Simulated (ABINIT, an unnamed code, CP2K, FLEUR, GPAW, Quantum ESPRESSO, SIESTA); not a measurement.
## BN (P6_3mc, 4 atoms in the cell) computed with different codes at matched settings

Self-consistent single point, at a second geometry (lattice scaled by 0.98). First geometry:

```
CELL_PARAMETERS angstrom
      2.51640     0.00000     0.00000
     -1.25820     2.17926     0.00000
      0.00000     0.00000     4.16472
ATOMIC_POSITIONS crystal
  B  0.66667 0.33333 0.99972
  B  0.33333 0.66667 0.49972
  N  0.66667 0.33333 0.62528
  N  0.33333 0.66667 0.12528
```

Shared settings, as the unnamed code writes them: kpoints.mp_grid.grid = 10 10 6; scf.occupations.method = fixed. Potentials and cutoffs stand in the table.

```csv
code,model,ΔF from the first geometry (meV/atom),pressure (GPa),largest force (eV/Å),cutoff
CP2K,"PBE, GPW, DZVP-MOLOPT-SR-GTH basis, GTH-PBE potentials (GTH_POTENTIALS)",69.3,48.60,–,grid 400 Ry
ABINIT,"PBE, norm-conserving pseudopotentials (PseudoDojo nc-sr-05 PBE standard)",65.9,46.75,0.073,42 Ha
FLEUR,"PBE, all-electron FLAPW (FLEUR), scalar-relativistic valence",75.3,–,0.076,Kmax 4.4 1/bohr
unnamed code,"PBE, default PAW files",66.9,46.19,0.071,default
GPAW,"PBE, GPAW PAW datasets PBE (gpaw-data 1.0.1)",67.5,–,0.074,900 eV
SIESTA,"GGA PBE, numerical atomic orbitals DZP, PseudoDojo PBE standard norm-conserving potentials (rewritten from UPF to PSML)",69.1,48.60,0.110,grid 300 Ry
Quantum ESPRESSO,"PBE, SSSP 1.1.2 efficiency (PBE) pseudopotentials",64.3,45.82,0.067,45 Ry
```

For the unnamed code (by 1.1 GPa) the energy change implies a higher mean pressure, against the two pressures, than for the other programs: a sign of finite-basis (Pulay) stress.

A dash marks a value that a program does not give, or that is left out as unsure.

The spread over the programs that give each value: ΔF from the first geometry within 11.0 meV/atom; pressure within 2.78 GPa; largest force within 0.043 eV/Å.

CP2K and SIESTA use small atom-centred bases, whose incompleteness enters pressures, forces and empty levels differently from a plane-wave cutoff. FLEUR treats all electrons, but the usual bases taken here (sphere radii, linearisation, local orbitals, empty states) were not tested for convergence, so the values are no reference for the others. The unnamed code's pressure is given at a fixed set of plane waves, as the other plane-wave codes print theirs; with its correction for the finite basis it is 47.27 GPa (the shift of 1.08 GPa shows how far the cutoff is from converged). The pressure of GPAW is left out: its cutoff lies under the one at which its stress was checked. In the pressure, CP2K (by 2.41) and SIESTA (by 2.41) lie more than 1 GPa from the median of the plane-wave programs.

This mesh misses zone-boundary points where a band edge of such crystals can lie, so no gaps are given.

The starting cell comes from a database of computed structures (which also holds hypothetical and non-ambient phases and stackings), without a prior relaxation at this level. Its lattice was rescaled by a random factor within 2.5 % of one. For this run, on top of that: lattice scaled by 0.98.

Keys are those of the unnamed code.
